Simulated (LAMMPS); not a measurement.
MD of Ni3Al (L1_2) at zero pressure, 4000 atoms, as a liquid; each row is its own run.

All values are model results, not measurements: classical MD, pair style eam/alloy, file NiAlH_jea.eam.alloy; code LAMMPS.

```csv
T (K),viscosity (mPa s)
1160,8.77
1480,4.57
2640,1.46
```

Question: Fit an Arrhenius law, ln y = a + b / x, to these rows (x is the first column, y the second) and predict the run at x = 2060.

Answer: Least squares gives a = -1.0214 and b = 3722. The slope times kB gives an activation energy of 0.32 eV. At x = 2060 the fit predicts 2.19 mPa s. The run itself gave 2.05 ± 0.34 mPa s, so the fit is about 7 % high, within the run's error.

Caution (rows 1160; 1480): this liquid lies under the melting point of about 1570 K that EAM-type NiAlH_jea.eam.alloy gives, so it is undercooled.
